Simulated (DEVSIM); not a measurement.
Structure: TiN/ZrO2/p-Si capacitor, at 300 K.

```tsv
layer (left to right)	material	thickness (nm)	Na (cm⁻³)
1	ZrO2	8.70	-
2	Si	3400	2.8e16
```

Metal gate on the left, work function 4.7 eV. Fixed charge at the semiconductor interface 0 cm⁻² (in units of +e); interface traps 8.6e11 cm⁻² eV⁻¹, uniform in energy, neutral level at 0.7 of the gap above the valence band.

The device is made up for the run: typed textbook-type constants, with dimensions and the other settings drawn at random. Values at 300 K.

```
parameter      ZrO2       Si
-------------  ----  -------
gap (eV)        5.7    1.124
affinity (eV)   2.6     4.05
permittivity     25     11.7
Nc (cm⁻³)         -  2.86e19
Nv (cm⁻³)         -   3.1e19
```

DEVSIM, 1D Poisson equation in equilibrium, Boltzmann statistics, complete ionisation; no quantum confinement or tunnelling. Metal contacts follow the ideal Schottky-Mott rule: no Fermi-level pinning, no interface dipoles.

Task: Give the band bending (positive: bands bend down) and minority sheet density.

Result: 
| Vg (V) | ψs (V) | minority carriers (cm⁻²) |
|---|---|---|
| -0.7 | -0.177 | < 1e8 |
| -0.4 | -0.057 | < 1e8 |
| -0.1 | 0.199 | < 1e8 |
| 0.2 | 0.474 | < 1e8 |
| 0.5 | 0.752 | 5.9e9 |
| 0.8 | 0.927 | 1.8e12 |
